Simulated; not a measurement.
## Effect of biaxial strain +2.00 %, plane normal [001], relaxed out of plane on BN

Take BN in the zinc blende structure (space group F-43m, No. 216; a = 3.625 Å) as the base. Axes: x, y, z lie along the cube axes.

Perturbation: tensile biaxial strain of 2.00 % in the plane normal to [001], as in epitaxy on a mismatched substrate; the out-of-plane cell vector and the atoms relax.

The values are results of PBE (PAW, spin-orbit coupling left out), not measurements. Γ-centred 16×16×16 mesh, Fermi–Dirac width 0.05 eV.

* **Volume per atom**: 6.14 Å³ (base 5.95 Å³)
* **Space group**: I-4m2 (No. 119) (base F-43m (No. 216))
* **Shortest interatomic distance**: 1.586 Å (base 1.570 Å)
* **Energy relative to the base (free energy F)**: +12 meV/atom
* **Pressure (mean of the normal stresses, compression positive)**: -10.83 GPa (base 0.00 GPa)
* **Band gap**: 3.95 eV (base 4.46 eV)
* **Gap character**: indirect, Γ → M
* **Smallest direct gap**: 8.34 eV (base 8.79 eV)
* **Valence-band top at Γ (three highest levels, from the VBM)**: 0.00, -0.26, -0.26 eV (base 0.00, 0.00, 0.00 eV)
* **Valley order (the lowest conduction-band minima on the path, energy above the VBM, named in the base's zone)**: X along [001] 3.95 eV; X along [100] 4.42 eV (base X along ⟨100⟩ 4.46 eV)
* **Out-of-plane strain**: -0.87 %
* **Ratio −ε⊥/ε∥**: 0.44
* **Mean in-plane stress (compression positive)**: -16.2 GPa

Stability against distortions was not tested. k-point labels follow each cell's own Brillouin zone.
